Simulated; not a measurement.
By PBEsol, the system below comes out a metal.

A figure of merit of an interconnect metal is its ballistic conductance per area.

Input:

```xyz
4
Lattice="2.8217 0.0000 0.0000 -1.4109 2.4437 0.0000 0.0000 0.0000 8.9389" Properties=species:S:1:pos:R:3 pbc="T T T"
Re     0.0000     0.0000     0.0000
Re     0.0000     0.0000     4.4694
Re     0.0000     1.6291     2.2347
Re     1.4109     0.8146     6.7041
```

Space group of this cell: P6_3/mmc. It is rhenium in a hypothetical double-hcp (ABAC) stacking; the real metal is hcp. The cell is strained (lengths across the current scaled by 1.02, ions clamped); by PBEsol its mean pressure is -19.7 GPa.

The current flows along the normal of the first two printed cell vectors, the (001) (indices of the unstrained crystal) plane of the conventional cell. No spin-orbit coupling; the value is a mean over 0.1 eV about the Fermi level.

Task: Estimate the ballistic conductance per area that the program with PBEsol returns for this system.

Result: 0.94 × 10¹⁵ S/m² for both spins.
